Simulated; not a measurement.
**ZrN, pressure series**

Base system: ZrN in the rock salt structure (space group Fm-3m, No. 225; a = 4.5861 Å).

Cell and atoms are relaxed at each pressure.

The values are results of r2SCAN (plane waves to 500 eV, PAW, scalar-relativistic without spin-orbit coupling), not measurements.

Two rows of this table had their results exchanged by mistake.

```
pressure          volume per atom (Å³)  shortest distance (Å)  band gap
----------------  --------------------  ---------------------  --------
pressure −2 GPa                  12.15                  2.299      zero
pressure −1 GPa                  12.10                  2.296      zero
pressure 3 GPa                   11.92                  2.285      zero
pressure 7 GPa                   11.76                  2.274      zero
pressure 15 GPa                  11.45                  2.254      zero
pressure 30 GPa                  10.98                  2.223      zero
pressure 50 GPa                   9.55                  2.122      zero
pressure 75 GPa                   9.96                  2.152      zero
pressure 100 GPa                 10.47                  2.188      zero
```

Problem. Which two?

Solution. The rows for pressure 50 GPa and pressure 100 GPa: the volume has to fall steadily with pressure, so 10.47 Å³ belongs to pressure 50 GPa and 9.55 Å³ to pressure 100 GPa.

Load acts through the strain it causes; cell and atoms are relaxed under it. No phonon test of stability was made. No other phases were tried under pressure. All final runs are without spin polarisation. An odd electron count without spin: ZrN.

The program is a code for electronic structure.
